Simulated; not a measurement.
System: cubic perovskite PbTiO3 (cubic high-temperature phase). Method: LDA (plane waves, PAW).

Run with plane-wave cutoff 520 eV, 6×6×6 k mesh, perturbation theory, no spin polarisation, scalar-relativistic PAW data made under PBE.

Computed at the level's own relaxed cell.

Harmonic phonon frequencies (cm⁻¹; i marks an imaginary mode; at Γ without the LO shift):

```csv
q point,frequencies
Γ,147i 147i 147i 0 0 0 118 118 118 226 226 226 504 504 504
X,37 37 88 88 110 163 163 268 272 283 283 478 478 501 723
M,50i 33 33 45 100 228 228 305 305 423 423 436 439 498 786
```

Imaginary modes appear, so the structure is dynamically unstable at this level.

Note: the run warned that the k mesh is coarse for the response to a field; the relaxation could not lower the start's symmetry, so the cell can be a saddle point above a distorted one; the run finds an imaginary mode (147i cm⁻¹), so the cell is a saddle point at this level.

The program is a first-principles code.
